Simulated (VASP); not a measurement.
# TlCl: energy against strain

TlCl (CsCl type, Pm-3m, 26.742 Å³/atom and stress up to 0.03 GPa in the relaxed cell, cube axes along x, y and z) under an equal strain ε along x and y, with z held. PBEsol in VASP (plane waves, PAW), 480 eV, 8×8×8 Γ-centred mesh, Gaussian smearing 0.05 eV; ions are relaxed, or left where forces stay under 0.02 eV/Å, within the symmetry of each cell. Against the start cell, which lies near the measured one, the relaxed cell differs by -5.5 % in volume; the values below rest on it.

Here s stands for strain and y for E less E0.

```csv
strain (%),E less E0 (meV/atom)
-1.50,2.95
-1.00,1.35
-0.50,0.37
0.00,0.00
0.50,0.21
1.00,0.97
1.50,2.27
3.00,?
```

Taking a parabola for y over the 7 complete rows: Least squares gives y = 0.000 - 0.2114·s + 1.1600·s². Residuals (row less fit): 0.023, -0.021, -0.026, 0.000, 0.026, 0.021, -0.023; standard error 0.029 (degrees of freedom: 4). Twice the quadratic coefficient over the volume, 2 × 1.1600 meV × 10⁴ × 0.1602 / 26.742 Å³, is the elastic constants 2(C11 + C12) = 139 ± 1 GPa (± standard error of the fit, which holds the terms cut off).

**Question.** Estimate the missing y (s = 3.00); what did the run itself give?

**Answer.** y = 0.000 - 0.2114 × 3.0 + 1.1600 × 3.0² = 9.806 meV/atom. The calculation gives 9.16 meV/atom, 0.646 meV/atom below the prediction (7.1 % of the range of y in the table). The row lies outside the fitted rows, so this is an extrapolation. From the scatter of the fitted rows alone, a prediction at this place has a standard error of 0.110 meV/atom, so the miss is 5.9 times that.

A polynomial of degree 3 through the 12 other runs of the series gives 9.15 there, so most of the miss is curvature that the fit leaves out. The primitive cell can neither tilt nor turn polar against its symmetry, as such crystals can under strain. Spin-orbit coupling is left out, which can shift these values for the heavy elements here. Rows are the converged runs of the series near zero and its far end, less any whose ions stayed unrelaxed beside relaxed ones; series whose fitted rows scatter by over a few per cent of the range, as at a crossing or softening among them, aren't shown in this form. Most that stay on the fit to the last digits aren't either.
